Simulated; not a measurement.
A 52-atom cell of Co vacancy + Al vacancy in CoAl (Pm-3m), charge 0, off equilibrium (a step of a relaxation). All values below come from PBE, PAW (plane waves to 420 eV). 4×4×4 shifted k-points, no spin polarisation. The relaxation began from host sites. No random moves were made, so the site's symmetry is held.

```
52
Lattice="8.556 0.000 0.000 0.000 8.556 0.000 0.000 0.000 8.556" Properties=species:S:1:pos:R:3 pbc="T T T"
Al     0.015     0.015     2.821
Co     1.422     1.422     4.290
Al    -0.002    -0.002     5.724
Co     1.417     1.417     7.133
Al     0.015     2.821     0.015
Co     1.422     4.290     1.422
Al     0.017     2.830     2.830
Co     1.424     4.269     4.269
Al    -0.001     2.845     5.713
Co     1.422     4.269     7.143
Al    -0.002     5.724    -0.002
Co     1.417     7.133     1.417
Al    -0.001     5.713     2.845
Co     1.422     7.143     4.269
Al     0.005     5.711     5.711
Co     1.420     7.143     7.143
Al     2.821     0.015     0.015
Co     4.290     1.422     1.422
Al     2.830     0.017     2.830
Co     4.269     1.424     4.269
Al     2.845    -0.001     5.713
Co     4.269     1.422     7.143
Al     2.830     2.830     0.017
Co     4.269     4.269     1.424
Al     2.832     2.832     2.832
Co     4.276     4.276     4.276
Al     2.843     2.843     5.714
Co     4.275     4.275     7.135
Al     2.845     5.713    -0.001
Co     4.269     7.143     1.422
Al     2.843     5.714     2.843
Co     4.275     7.135     4.275
Al     2.840     5.712     5.712
Co     4.276     7.136     7.136
Al     5.724    -0.002    -0.002
Co     7.133     1.417     1.417
Al     5.713    -0.001     2.845
Co     7.143     1.422     4.269
Al     5.711     0.005     5.711
Co     7.143     1.420     7.143
Al     5.713     2.845    -0.001
Co     7.143     4.269     1.422
Al     5.714     2.843     2.843
Co     7.135     4.275     4.275
Al     5.712     2.840     5.712
Co     7.136     4.276     7.136
Al     5.711     5.711     0.005
Co     7.143     7.143     1.420
Al     5.712     5.712     2.840
Co     7.136     7.136     4.276
Al     5.711     5.711     5.711
Co     7.136     7.136     7.136
```

Which atoms (counted from 1) feel the largest forces, and how much energy is released by the end of this relaxation?


| atom | Fx | Fy | Fz | size (eV/Å) |
|---|---|---|---|---|
| Al1 | 0.08 | 0.08 | -0.26 | 0.28 |
| Al5 | 0.08 | -0.26 | 0.08 | 0.28 |
| Al17 | -0.26 | 0.08 | 0.08 | 0.28 |
| Al11 | -0.03 | 0.21 | -0.03 | 0.21 |
| Al35 | 0.21 | -0.03 | -0.03 | 0.21 |
| Al3 | -0.03 | -0.03 | 0.21 | 0.21 |
Relaxation lowers the energy by 0.041 eV.
